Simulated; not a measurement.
System: O vacancy in Nb2O5 (C2/c) (charge state +2). These are PBE, PAW (plane waves to 420 eV) values and carry that method's errors.

Cell of 112 host sites held at the relaxed PBE lattice; the Γ point alone; Fermi-Dirac width 0.01 eV, spin-restricted; finite-size errors left in. Static, classical nuclei. The charge state is imposed; whether it is stable for some Fermi level was not computed. Forms of the defect that were not tried may lie lower. The start lies 0.56 eV above the lowest site run (PBE).

Barriers: single points on a 2×2×2 k-point mesh shifted by half a step at the bands' geometries.

The step: a nearby O atom hops onto the vacant site; the atom moves 2.16 Å along (-0.15, -0.09, 0.10) of the unit cell; from a vacant O site with 2 nearest neighbours to a vacant O site with 1 nearest neighbours; the moving atom starts with neighbours Nb at 1.85, Nb at 2.02 Å and ends with 2 Nb at 2.04, Nb at 2.25; O at 2.64 Å.

### Question
Predict the migration barrier of this step from PBE, PAW.

### Answer
0.32 eV forward and 0.88 eV backward. At the saddle the moving atom has neighbours Nb at 1.94, Nb at 2.32, Nb at 2.37; O at 2.45, O at 2.46 Å. The saddle point's order was not checked.
